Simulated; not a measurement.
Consider this model of wurtzite BeO, Be on a O site. The frame is taken from a snapshot of dynamics held at 750 K (mean kinetic temperature of the stretch 800 K), run with the CHGNet potential and a short-range wall. The name is that of the starting crystal, which the dynamics can distort; the cell is held at a set size, which can lie a per cent or two off the relaxed lattice, and any defect was built in by hand and is neutral. The stretch lasted under a few ps.

```yaml
crystal:
  lattice:
    - [8.19062, 0.00000, 0.00000]
    - [0.00000, 9.45771, 0.00000]
    - [0.00000, 0.00000, 8.86874]
  atoms:
    - { symbol: Be, position: [0.18420, 0.06591, 0.25671] }
    - { symbol: Be, position: [0.00608, 0.15757, 0.49139] }
    - { symbol: O, position: [0.18308, 0.07910, 0.44791] }
    - { symbol: O, position: [0.97622, 0.17600, 0.18056] }
    - { symbol: Be, position: [0.01335, 0.33160, 0.24908] }
    - { symbol: Be, position: [0.17603, 0.41459, 0.51397] }
    - { symbol: O, position: [0.02034, 0.32851, 0.43204] }
    - { symbol: O, position: [0.16752, 0.41284, 0.18770] }
    - { symbol: Be, position: [0.17721, 0.08253, 0.75346] }
    - { symbol: Be, position: [0.98764, 0.18463, 0.98204] }
    - { symbol: O, position: [0.16848, 0.08387, 0.95600] }
    - { symbol: O, position: [0.99778, 0.17436, 0.67578] }
    - { symbol: Be, position: [0.98134, 0.33366, 0.74223] }
    - { symbol: Be, position: [0.17895, 0.42223, 0.98043] }
    - { symbol: O, position: [0.02095, 0.33809, 0.92572] }
    - { symbol: O, position: [0.15514, 0.41051, 0.69838] }
    - { symbol: Be, position: [0.14723, 0.58784, 0.27533] }
    - { symbol: Be, position: [0.99910, 0.67366, 0.49641] }
    - { symbol: O, position: [0.18318, 0.58520, 0.44965] }
    - { symbol: O, position: [0.99190, 0.65522, 0.20196] }
    - { symbol: Be, position: [0.98903, 0.84111, 0.26878] }
    - { symbol: Be, position: [0.16326, 0.92728, 0.49674] }
    - { symbol: O, position: [0.98218, 0.84308, 0.45033] }
    - { symbol: O, position: [0.14544, 0.90560, 0.18821] }
    - { symbol: Be, position: [0.16416, 0.57825, 0.74533] }
    - { symbol: Be, position: [0.00788, 0.65684, 0.00394] }
    - { symbol: O, position: [0.17299, 0.59840, 0.91792] }
    - { symbol: O, position: [0.01223, 0.65490, 0.67307] }
    - { symbol: Be, position: [0.02875, 0.82167, 0.75498] }
    - { symbol: Be, position: [0.15198, 0.90804, 0.00574] }
    - { symbol: O, position: [0.99439, 0.82130, 0.94341] }
    - { symbol: O, position: [0.17396, 0.92129, 0.68302] }
    - { symbol: Be, position: [0.50687, 0.07616, 0.24400] }
    - { symbol: Be, position: [0.35162, 0.15759, 0.49152] }
    - { symbol: O, position: [0.50688, 0.06646, 0.43933] }
    - { symbol: O, position: [0.33101, 0.16195, 0.20634] }
    - { symbol: Be, position: [0.31628, 0.31891, 0.24512] }
    - { symbol: Be, position: [0.51121, 0.41567, 0.46752] }
    - { symbol: O, position: [0.33777, 0.32939, 0.43662] }
    - { symbol: O, position: [0.47997, 0.42330, 0.17710] }
    - { symbol: Be, position: [0.50734, 0.07978, 0.73652] }
    - { symbol: Be, position: [0.33436, 0.15790, 0.01220] }
    - { symbol: O, position: [0.49047, 0.08760, 0.93546] }
    - { symbol: O, position: [0.33220, 0.17320, 0.69120] }
    - { symbol: Be, position: [0.29221, 0.32280, 0.76993] }
    - { symbol: Be, position: [0.51290, 0.42169, 0.98584] }
    - { symbol: O, position: [0.33424, 0.33531, 0.93856] }
    - { symbol: Be, position: [0.52597, 0.44743, 0.67564] }
    - { symbol: Be, position: [0.48703, 0.57247, 0.22112] }
    - { symbol: Be, position: [0.34439, 0.67363, 0.49523] }
    - { symbol: O, position: [0.49327, 0.57896, 0.44013] }
    - { symbol: O, position: [0.33421, 0.67732, 0.19163] }
    - { symbol: Be, position: [0.34100, 0.83509, 0.26023] }
    - { symbol: Be, position: [0.50050, 0.91087, 0.50208] }
    - { symbol: O, position: [0.32237, 0.82999, 0.44007] }
    - { symbol: O, position: [0.49105, 0.91781, 0.19362] }
    - { symbol: Be, position: [0.50101, 0.63490, 0.77240] }
    - { symbol: Be, position: [0.32324, 0.67094, 0.01565] }
    - { symbol: O, position: [0.50646, 0.59584, 0.93301] }
    - { symbol: O, position: [0.32973, 0.68024, 0.69186] }
    - { symbol: Be, position: [0.33985, 0.83841, 0.74438] }
    - { symbol: Be, position: [0.48564, 0.91627, 0.99999] }
    - { symbol: O, position: [0.33052, 0.83052, 0.96852] }
    - { symbol: O, position: [0.49348, 0.91327, 0.67312] }
    - { symbol: Be, position: [0.83065, 0.09203, 0.27325] }
    - { symbol: Be, position: [0.69097, 0.17657, 0.50526] }
    - { symbol: O, position: [0.83712, 0.07254, 0.44810] }
    - { symbol: O, position: [0.66177, 0.16079, 0.18954] }
    - { symbol: Be, position: [0.65177, 0.35954, 0.23559] }
    - { symbol: Be, position: [0.83913, 0.41271, 0.48191] }
    - { symbol: O, position: [0.66877, 0.32726, 0.41795] }
    - { symbol: O, position: [0.82138, 0.42289, 0.18314] }
    - { symbol: Be, position: [0.84477, 0.07538, 0.74230] }
    - { symbol: Be, position: [0.67057, 0.17097, 0.99131] }
    - { symbol: O, position: [0.84150, 0.09497, 0.91563] }
    - { symbol: O, position: [0.68117, 0.16770, 0.68597] }
    - { symbol: Be, position: [0.70765, 0.32377, 0.75724] }
    - { symbol: Be, position: [0.83386, 0.41837, 0.99425] }
    - { symbol: O, position: [0.69095, 0.34094, 0.93447] }
    - { symbol: O, position: [0.82161, 0.42406, 0.67453] }
    - { symbol: Be, position: [0.83713, 0.59550, 0.26719] }
    - { symbol: Be, position: [0.66225, 0.67501, 0.50232] }
    - { symbol: O, position: [0.82963, 0.58667, 0.44904] }
    - { symbol: O, position: [0.66120, 0.66308, 0.20955] }
    - { symbol: Be, position: [0.64508, 0.82766, 0.25864] }
    - { symbol: Be, position: [0.81361, 0.92148, 0.51340] }
    - { symbol: O, position: [0.65493, 0.82935, 0.45390] }
    - { symbol: O, position: [0.81491, 0.90631, 0.19395] }
    - { symbol: Be, position: [0.85910, 0.58123, 0.73342] }
    - { symbol: Be, position: [0.68778, 0.65743, 0.01508] }
    - { symbol: O, position: [0.84461, 0.56927, 0.92771] }
    - { symbol: O, position: [0.66850, 0.66095, 0.67179] }
    - { symbol: Be, position: [0.65640, 0.83174, 0.74998] }
    - { symbol: Be, position: [0.83224, 0.90860, 0.99618] }
    - { symbol: O, position: [0.65670, 0.82646, 0.92795] }
    - { symbol: O, position: [0.82680, 0.91353, 0.69632] }
```

Method: PBE, scalar-relativistic without spin-orbit coupling (plane waves to 420 eV, PAW). Sampling: a 2×2×2 Γ-centred mesh; Fermi-Dirac width 0.01 eV; collinear spin, started from moments on atoms next to the defect (it ended at a net 2.0 μB; no other start was tried, so the spin state can be metastable).

Q: What static pressure (without the ions' kinetic part) does the frame have on this sampling and cutoff?

A: 4.13 GPa

Q: What forces act on the atoms?

A: 
| atom | Fx | Fy | Fz |
|---|---|---|---|
| Be1 | -1.55 | 0.49 | -0.33 |
| Be2 | 0.82 | 1.16 | 0.89 |
| O3 | -1.59 | 0.52 | -2.06 |
| O4 | 1.25 | -0.76 | 1.04 |
| Be5 | -1.30 | -0.29 | -0.67 |
| Be6 | 1.00 | -0.31 | -0.96 |
| O7 | -1.89 | 0.34 | 0.54 |
| O8 | -0.44 | 1.20 | -0.69 |
| Be9 | -0.37 | 0.53 | -0.01 |
| Be10 | 1.28 | -1.59 | 1.99 |
| O11 | -0.67 | -0.65 | -1.81 |
| O12 | 0.52 | -1.38 | 0.77 |
| Be13 | 1.44 | 0.13 | -0.32 |
| Be14 | -0.61 | 0.27 | 1.59 |
| O15 | -2.32 | 0.17 | 0.31 |
| O16 | -0.54 | 1.09 | -1.50 |
| Be17 | 2.17 | -1.20 | -1.31 |
| Be18 | 0.25 | -0.41 | 0.22 |
| O19 | -2.46 | -0.24 | -0.61 |
| O20 | 1.41 | 1.77 | -0.98 |
| Be21 | -1.05 | -0.31 | -1.17 |
| Be22 | 0.12 | -2.23 | 0.94 |
| O23 | 1.43 | -0.80 | -0.58 |
| O24 | 1.26 | 1.38 | 1.66 |
| Be25 | 1.89 | 0.20 | -0.93 |
| Be26 | -0.61 | -0.15 | -0.26 |
| O27 | -0.52 | -1.54 | 3.56 |
| O28 | -0.24 | 2.21 | 1.54 |
| Be29 | -1.65 | 0.26 | -0.63 |
| Be30 | 0.90 | 0.94 | 0.47 |
| O31 | 0.42 | 0.53 | -0.80 |
| O32 | -0.81 | -0.21 | 1.82 |
| Be33 | 0.21 | 0.95 | 1.35 |
| Be34 | -0.19 | 1.71 | 0.95 |
| O35 | 0.23 | 1.66 | -0.12 |
| O36 | 0.45 | -1.39 | -2.19 |
| Be37 | 0.63 | 2.15 | 1.33 |
| Be38 | -1.63 | -0.69 | 0.62 |
| O39 | -0.27 | -0.68 | -0.95 |
| O40 | 1.40 | -2.42 | -0.90 |
| Be41 | -0.58 | 1.65 | 0.60 |
| Be42 | -0.57 | 0.89 | -0.62 |
| O43 | 1.57 | -0.99 | 0.05 |
| O44 | 0.24 | -1.63 | -0.16 |
| Be45 | 2.86 | -0.10 | -1.57 |
| Be46 | -0.98 | 0.15 | -1.71 |
| O47 | 0.64 | -0.55 | 1.41 |
| Be48 | -0.19 | -0.71 | 1.24 |
| Be49 | 0.02 | 3.09 | 2.61 |
| Be50 | -0.42 | -1.51 | 1.07 |
| O51 | 1.18 | 1.51 | -1.65 |
| O52 | -0.98 | -1.65 | 0.47 |
| Be53 | -1.43 | -0.87 | -0.66 |
| Be54 | -1.08 | 0.44 | -1.21 |
| O55 | 0.66 | 1.21 | -0.53 |
| O56 | 0.43 | -0.45 | -0.51 |
| Be57 | -0.70 | -1.75 | -2.24 |
| Be58 | 0.99 | 0.02 | -1.33 |
| O59 | 0.33 | -0.73 | 4.77 |
| O60 | 0.14 | 0.71 | -0.18 |
| Be61 | -1.25 | -0.31 | 0.10 |
| Be62 | 1.33 | 0.21 | 0.43 |
| O63 | -1.13 | 1.23 | -3.12 |
| O64 | 0.80 | 0.84 | 3.41 |
| Be65 | -0.63 | -0.14 | -3.45 |
| Be66 | -1.99 | -0.32 | -0.34 |
| O67 | 0.20 | 2.06 | -0.54 |
| O68 | -0.02 | 0.62 | -1.17 |
| Be69 | 1.23 | -2.34 | 0.39 |
| Be70 | -0.48 | 0.37 | 0.50 |
| O71 | 1.53 | 0.37 | -0.06 |
| O72 | 0.79 | 0.75 | 0.24 |
| Be73 | -0.42 | 0.70 | -0.41 |
| Be74 | 0.13 | -0.53 | 0.79 |
| O75 | -0.97 | -1.24 | 2.41 |
| O76 | -0.37 | -1.28 | -0.19 |
| Be77 | -3.49 | -0.04 | -0.44 |
| Be78 | 2.06 | 0.25 | 1.71 |
| O79 | -2.13 | -2.37 | 1.18 |
| O80 | 3.44 | -0.80 | -0.39 |
| Be81 | -2.08 | -1.87 | -0.36 |
| Be82 | -0.52 | -2.47 | -0.93 |
| O83 | 1.28 | -0.22 | -1.40 |
| O84 | 0.30 | 0.06 | -2.41 |
| Be85 | 1.44 | 0.41 | -0.10 |
| Be86 | 0.74 | -1.55 | 0.23 |
| O87 | 0.86 | 0.95 | -2.11 |
| O88 | 0.91 | 0.47 | -0.32 |
| Be89 | -2.86 | -0.27 | 0.73 |
| Be90 | -1.45 | 0.59 | -1.24 |
| O91 | 0.22 | 2.76 | 0.66 |
| O92 | 0.02 | 1.23 | 3.47 |
| Be93 | 1.45 | -0.12 | -0.73 |
| Be94 | -0.86 | 0.54 | 0.46 |
| O95 | 0.79 | 0.78 | 1.79 |
| O96 | 0.62 | -0.46 | -0.41 |
(forces in eV/Å)
